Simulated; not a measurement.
# KBr, response to strain

Consider KBr in the rock salt structure (space group Fm-3m, No. 225; a = 6.5491 Å). Axes: x, y, z lie along the cube axes.

Strains are applied to the cell and any free atomic positions relax; under biaxial strain the out-of-plane vector relaxes too.

Method: PBEsol (PAW, no spin-orbit coupling).

Notes on the quantities. energy relative to the base: free energy F.

```csv
variant,energy relative to the base,electron mass,out-of-plane strain,band gap
base,0 meV/atom,0.37 mₑ (at Γ),–,4.34 eV
"biaxial strain −3.00 %, plane normal [001], relaxed out of plane",+9.2 meV/atom,"0.34 mₑ out of plane, 0.37 mₑ in plane (at Γ)",+0.81 %,4.46 eV
"biaxial strain −2.50 %, plane normal [001], relaxed out of plane",+6.3 meV/atom,"0.34 mₑ out of plane, 0.37 mₑ in plane (at Γ)",+0.68 %,4.44 eV
"biaxial strain −1.50 %, plane normal [001], relaxed out of plane",+2.2 meV/atom,–,…,4.40 eV
"biaxial strain −1.00 %, plane normal [001], relaxed out of plane",+1.0 meV/atom,0.37 mₑ (at Γ),+0.29 %,4.38 eV
"biaxial strain −0.50 %, plane normal [001], relaxed out of plane",+0.2 meV/atom,0.37 mₑ (at Γ),+0.16 %,4.36 eV
"biaxial strain +0.50 %, plane normal [001], relaxed out of plane",+0.2 meV/atom,0.37 mₑ (at Γ),-0.10 %,4.31 eV
"biaxial strain +1.00 %, plane normal [001], relaxed out of plane",+0.8 meV/atom,0.37 mₑ (at Γ),-0.24 %,…
"biaxial strain +1.50 %, plane normal [001], relaxed out of plane",+1.8 meV/atom,0.37 mₑ (at Γ),-0.37 %,…
"biaxial strain +2.50 %, plane normal [001], relaxed out of plane",+4.8 meV/atom,"0.39 mₑ out of plane, 0.37 mₑ in plane (at Γ)",-0.63 %,4.22 eV
```

Problem. Some entries are withheld; estimate them.

Solution. 
- biaxial strain −1.50 %, plane normal [001], relaxed out of plane, out-of-plane strain: +0.42 %
- biaxial strain +1.00 %, plane normal [001], relaxed out of plane, band gap: 4.29 eV
- biaxial strain +1.50 %, plane normal [001], relaxed out of plane, band gap: 4.27 eV

Masses are band curvatures over ±0.01 Å⁻¹ around the edge. No phonon test of stability was made.
